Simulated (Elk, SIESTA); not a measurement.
An Elk input for a self-consistent single point of MnAs (P6_3/mmc, 4 atoms in the cell) (DFT, PBE, all-electron FP-LAPW, Elk's shipped species files, APW+lo basis with extra local orbitals):

```
tasks
  0

xctype
  20

spinpol
  .true.

reducebf
  0.8

tforce
  .true.

rgkmax
  8.0

gmaxvr
  18.0

lmaxapw
  10

lmaxo
  8

nxlo
  2

lorbcnd
  .true.

lradstp
  2

nrmtscf
  2.0

rmtscf
  0.95

lmaxi
  4

swidth
  0.00367493

maxscl
  100

scale
  6.86581727

avec
    1.0000000000   -0.0000000021    0.0000000000
   -0.4999999981    0.8660254049    0.0000000000
    0.0000000000    0.0000000000    1.5253531561

sppath
  'species/'

atoms
  2
  'Mn.in'
  2
  0.0000000000  0.0000000000  0.0000000000    0.0 0.0 -2.0
  0.0000000000  0.0000000000  0.5000000000    0.0 0.0 -2.0
  'As.in'
  2
  0.6666666667  0.3333333333  0.7500000000    0.0 0.0 0.0
  0.3333333333  0.6666666667  0.2500000000    0.0 0.0 0.0

ngridk
  7 7 4
```

**Question.** Give the SIESTA input for the same structure, mesh, smearing and functional.

**Answer.** This is the input that was run; spellings and numerical settings could be chosen otherwise.

```
# files in the folder: Mn.psml As.psml (PseudoDojo PBE standard)
SystemName  MnAs
SystemLabel mnas

NumberOfAtoms                4
NumberOfSpecies              2
%block ChemicalSpeciesLabel
  1 25 Mn
  2 33 As
%endblock ChemicalSpeciesLabel
LatticeConstant              1.0 Ang
%block LatticeVectors
     3.633234000    0.000000000    0.000000000
    -1.816617000    3.146473000    0.000000000
     0.000000000    0.000000000    5.541965000
%endblock LatticeVectors
AtomicCoordinatesFormat      Bohr
%block AtomicCoordinatesAndAtomicSpecies
     0.000000000    0.000000000    0.000000000  1
     0.000000000    0.000000000    5.236398021  1
     3.432912036    1.981988761    7.854597032  2
    -0.000003433    3.963983468    2.618199011  2
%endblock AtomicCoordinatesAndAtomicSpecies

XC.functional                GGA
XC.authors                   PBE
PAO.BasisSize                DZP
PAO.EnergyShift              0.01 Ry
MeshCutoff                   350 Ry
%block kgrid.MonkhorstPack
    7   0   0  0.0
    0   7   0  0.0
    0   0   4  0.0
%endblock kgrid.MonkhorstPack
OccupationFunction           FD
ElectronicTemperature        0.1 eV
Spin                         polarized
%block DM.InitSpin
  1 +4.00
  2 +4.00
  3 +0.00
  4 +0.00
%endblock DM.InitSpin

MaxSCFIterations             150
SCF.Mixer.Method             Broyden
SCF.Mixer.Weight             0.1
SCF.Mixer.History            8
SCF.DM.Tolerance             1.0E-04
Diag.ParallelOverK           true
WriteForces                  true
Charge.Mulliken              end
```

Basis settings and potentials, where a program has them, do not carry over. This input uses DFT, GGA PBE, numerical atomic orbitals DZP, PseudoDojo PBE standard norm-conserving potentials (rewritten from UPF to PSML). Both were run: size of the net moment 1.38 μB/atom in Elk and 1.50 in SIESTA.

On Elk: the starting cell comes from a database of computed structures (which also holds hypothetical and non-ambient phases and stackings), without a prior relaxation at this level. Its lattice was rescaled by a random factor within 2.5 % of one. For this run, on top of that: lattice scaled by 0.98. The magnetic order is the one reached from the typed start; others were not searched systematically. Values depend on the basis (sphere radii, cutoffs, local orbitals), which need not be converged.

On SIESTA: the starting cell comes from a database of computed structures (which also holds hypothetical and non-ambient phases and stackings), without a prior relaxation at this level. Its lattice was rescaled by a random factor within 2.5 % of one. For this run, on top of that: lattice scaled by 0.98. The magnetic order is the one reached from the typed start; others were not searched systematically. Values carry the incompleteness of an atom-centred basis.
